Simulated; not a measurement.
Input and output of a self-consistent single point for As2Pt (Pa-3, 12 atoms in the cell) (unnamed code).

Method: PBEsol, PAW files made with PBE (plane waves; the unnamed code).

```
As2Pt
1.0
    6.06062     0.00000     0.00000
    0.00000     6.06062     0.00000
    0.00000     0.00000     6.06062
As Pt
8 4
Direct
  0.38409   0.38409   0.38409
  0.61591   0.61591   0.61591
  0.11591   0.61591   0.88409
  0.88409   0.38409   0.11591
  0.88409   0.11591   0.61591
  0.11591   0.88409   0.38409
  0.61591   0.88409   0.11591
  0.38409   0.11591   0.88409
  0.00000   0.00000   0.00000
  0.50000   0.00000   0.50000
  0.50000   0.50000   0.00000
  0.00000   0.50000   0.50000
```

Reference input (self-consistent single point, DFT, PBEsol, plane waves, PAW files made with PBE): basis.ecutwfc = 30.9 Ry; kpoints.mp_grid.grid = 3 3 3; kpoints.mp_grid.shift = 0.5 0.5 0.5; hamiltonian.xc = pbesol; hamiltonian.pseudopotentials = {kind: paw} (the program's default PAW files); scf.occupations.method = cold; scf.occupations.width = 0.0073 Ry. This run's input differs from it in these lines:

Unnamed-code input:
```diff
@@ -19,3 +19,3 @@
 basis:
-  ecutwfc: 30.9 Ry
+  ecutwfc: 15.4 Ry
 kpoints:
```

Output (repeated stretches shortened):

```
SCF iter   1: F=—  HF=-88013.043279 eV  |F-HF|=—  |Δ(HF+E_count)|=         —  Δρ=1.33e-1  dr2=4.88e1  ethr=3.10e-3  ⟨swp⟩=4.2  Hψ=1368  notcnv=0  defer=4
all-band conjugate gradients solve this SCF's bands
preconditioner: auto → Resta (q_TF=auto, 2.662 Å⁻¹)
SCF iter   2: F=—  HF=-87999.503414 eV  |F-HF|=—  |Δ(HF+E_count)|=    1.35e1  S|Δr|=    0.00e0  Δρ=7.03e-2  dr2=1.54e1  ethr=3.10e-3  ⟨swp⟩=2.0  Hψ=925  notcnv=0  defer=59
   [... lines left out ...]
SCF iter   8: F=-87995.785334 eV  HF=-87995.785334 eV  |F-HF|=2.97e-9  |Δ(HF+E_count)|=   6.48e-8  S|Δr|=   3.47e-5  Δρ=2.33e-6  dr2=1.30e-8  ethr=5.21e-11  ⟨swp⟩=8.2  Hψ=1609  notcnv=0
Mixer restart at iter 8: flushing history
SCF iter   9: F=—  HF=-87995.802777 eV  |F-HF|=—  |Δ(HF+E_count)|=         —  Δρ=9.81e-6  dr2=1.98e-7  ethr=6.79e-12  ⟨swp⟩=2.0  Hψ=578  notcnv=0
SCF iter  10: F=-87995.802777 eV  HF=-87995.802777 eV  |F-HF|=3.29e-9  |Δ(HF+E_count)|=   2.30e-8  S|Δr|=   8.45e-9  Δρ=1.63e-6  dr2=4.45e-9  ethr=6.79e-12  ⟨swp⟩=1.0  Hψ=1278  notcnv=0
SCF 1 converged in 10 iterations: F = -87995.802777 eV  dr2 = 4.45e-9
Stability not checked (fill_not_monotonic)
Free energy (F): -87995.802777 eV
F+E_penalty+E_count: -87995.802778 eV  (lagrangian_ev)
Internal energy: -87995.802777 eV  (E = F + TS)
E sigma→0 (E₀):  -87995.802777 eV
Fermi energy:    13.395577 eV
Smearing:        width narrowed from 0.0993 eV (input) to 0.0605 eV after iteration 8, whose occupations did not sum to the number of electrons (Fermi level in …
--- Forces (eV/Å), atoms counted from 1 ---
  atom   1  As    -0.21594375    -0.21594375    -0.21594375
   [... lines left out ...]
  atom  12  Pt     0.00000000    -0.00000000     0.00000000
--- Stress (GPa, compression-positive) ---
       -5.278866      -0.000000       0.000000
       -0.000000      -5.278866       0.000000
        0.000000       0.000000      -5.278866
  P = ⅓ Tr σ = -5.2789 GPa (-52.789 kbar)
  The stress holds the Pulay correction. Without it, at fixed plane waves, as pw.x and ABINIT print it: P = -214.4026 GPa
```

The run converged in 10 iterations. Against the reference run the free energy goes up by 4.70 eV/atom, the pressure goes from -5.70 to -5.28 GPa, the largest force goes from 0.214 to 0.374 eV/Å and the gap on the mesh goes from 0.691 to 0.489 eV.

The starting cell comes from a database of computed structures (which also holds hypothetical and non-ambient phases and stackings), without a prior relaxation at this level. Its lattice was rescaled by a random factor within 2.5 % of one. Spin-orbit coupling is off. The unnamed code's pressure includes its estimate of the finite-basis (Pulay) stress. Without the estimate this run gives -214.40 GPa. The cutoff lies below the one recommended for these files. The shifted mesh does not hold Γ, so a gap read on it misses any band edge there.
